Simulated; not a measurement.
cubic perovskite BaZrO3, (001) cell (untilted and non-polar, as the cell's symmetry holds it, where a distortion can lie lower), on its own PBE lattice.

```xyz
5
Lattice="4.2272 0.0000 0.0000 0.0000 4.2272 0.0000 0.0000 0.0000 4.2272" Properties=species:S:1:pos:R:3 pbc="T T T"
Ba     0.0000     0.0000     0.0000
O      2.1136     2.1136     0.0000
Zr     2.1136     2.1136     2.1136
O      2.1136     0.0000     2.1136
O      0.0000     2.1136     2.1136
```

Methods: PBE (plane waves to 420 eV, PAW); PBE with spin-orbit coupling (plane waves to 420 eV, PAW); HSE06 (plane waves to 420 eV, PAW). Geometries and values that name no level are of the first. Values not marked SOC have no spin–orbit coupling; PBE gaps are too small against experiment. Its k-point mesh 7×7×7, Fermi–Dirac width 0.01 eV. HSE06 ran on meshes of its own (5×5×5); its edges and gaps are taken over the mesh and over extra points off it, mostly where PBE has its edges.

All levels ran on one geometry.

| level | mesh | gap (eV) | valence edge over the mean potential (eV) | conduction edge (eV) |
|---|---|---|---|---|
| PBE | 7×7×7 | 3.18 | 4.50 | 7.68 |
| HSE06 | 5×5×5 | (withheld) | (withheld) | (withheld) |
| PBE+SOC | 7×7×7 | 3.15 | 4.50 | 7.65 |

Problem. What belongs in the gaps?

Solution. 
- HSE06, gap (eV): 4.65
- HSE06, valence edge over the mean potential (eV): 3.47
- HSE06, conduction edge (eV): 8.12
